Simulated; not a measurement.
# Si: energy against volume

Si (diamond, Fd-3m, 20.054 Å³/atom at rest, cube axes along x, y and z) under an equal strain ε along all three axes. PBEsol in a plane-wave DFT program (PAW, default set), 420 eV, 11×11×11 Γ-centred mesh, Fermi-Dirac smearing 0.05 eV; ions are relaxed within the symmetry of each cell.

Here V stands for volume and E for E less E0.

| volume (Å³/atom) | E less E0 (meV/atom) | pressure (GPa) |
|---|---|---|
| 18.875 | 22.52 | 6.45 |
| 19.166 | 12.46 | 4.67 |
| 19.459 | 5.45 | 3.01 |
| 19.755 | 1.33 | 1.45 |
| 20.054 | 0.00 | -0.01 |
| 20.357 | 1.31 | -1.36 |
| 20.662 | 5.13 | -2.63 |
| 20.971 | 11.34 | -3.81 |
| 21.282 | 19.83 | -4.91 |
| 21.914 | ? | ? |

The 9 complete rows are fitted with the third-order Birch-Murnaghan form, a cubic in V^(-2/3), E against V. With u = V^(-2/3) - 0.136, the rows have u = 0.005062, 0.003630, 0.002225, 0.000841, -0.000523, -0.001871, -0.003194, -0.004502, -0.005786. Least squares gives E = 0.201 + 753.6·u + 719697·u² + 539773·u³. Residuals (row less fit): -0.007, 0.014, 0.003, -0.014, -0.004, 0.003, 0.011, -0.006, 0.000; standard error 0.011 (degrees of freedom: 5). Its minimum lies at u = -0.000524, so V0 = (0.135476)^(-3/2) = 20.05. There d²E/du² = 1438000, so B0 = (4/9) × 20.05^(-7/3) × 1438000 × 0.160218 = 93.7 GPa (the last factor turns the table's units into GPa).

Task: What does the fit predict for E at V = 21.914, and how far is the calculated value from it?

Result: u = -0.008302, so E = 0.201 + 753.6 × (-0.008302) + 719697 × (-0.008302)² + 539773 × (-0.008302)³ = 43.240 meV/atom. The calculation gives 43.17 meV/atom, 0.070 meV/atom below the prediction (0.2 % of the range of E in the table). The row lies outside the fitted rows, so this is an extrapolation. From the scatter of the fitted rows alone, a prediction at this place has a standard error of 0.046 meV/atom, so the miss is 1.5 times that.

Other structures, which can take over under pressure, weren't tried. Rows are the converged runs of the series near zero and its far end; series whose fitted rows scatter by over a few per cent of the range, as at a crossing or softening among them, aren't shown in this form.
